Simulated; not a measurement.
The reference is CsSnI3 in the cubic perovskite structure (space group Pm-3m, No. 221; a = 6.2712 Å). Axes: x, y, z lie along the cube axes.

(Cell as relaxed with PBE.)

Levels (PAW, earlier PAW set): PBE (420 eV, no spin-orbit coupling); r2SCAN (500 eV, scalar-relativistic without spin-orbit coupling).

Each level relaxes its own structure.

| base | PBE | r2SCAN |
|---|---|---|
| volume per atom | 49.33 Å³ | 48.25 Å³ |
| lattice parameter a | 6.271 Å | 6.225 Å |
| band gap | 0.45 eV | 0.46 eV |

Modification: a pure shear with ε_yz = ε_zy = -0.0115, atoms relaxed at fixed cell.

```tsv
quantity	PBE	r2SCAN
shift of the gap caused by the change	-0.02 eV	(withheld)
valley order (the lowest conduction-band minima on the path, energy above the VBM, named in the base's zone)	R along [111] 0.43 eV; M along [110] 0.88 eV	(withheld)
stress (xx, yy, zz, yz, xz, xy; compression positive)	(0.11, 0.11, 0.11, 0.10, 0.00, 0.00) GPa	(withheld)
```

### Question
What does r2SCAN give?

### Answer

- shift of the gap caused by the change, r2SCAN: -0.02 eV
- valley order (the lowest conduction-band minima on the path, energy above the VBM, named in the base's zone), r2SCAN: R along [111] 0.44 eV; M along [110] 0.89 eV
- stress (xx, yy, zz, yz, xz, xy; compression positive), r2SCAN: (0.00, 0.00, 0.00, 0.12, 0.00, 0.00) GPa

Both order the valleys alike; the two agree on the shift of the gap caused by the change. Neither level is exact; r2SCAN is the comparison here, not a measurement.

With I present, leaving out spin-orbit coupling can change the band edges. The cells carry an imposed strain or load. Stability against distortions was not tested. Many cubic perovskites are stable only at high temperature; tilts and polar distortions were not tested.
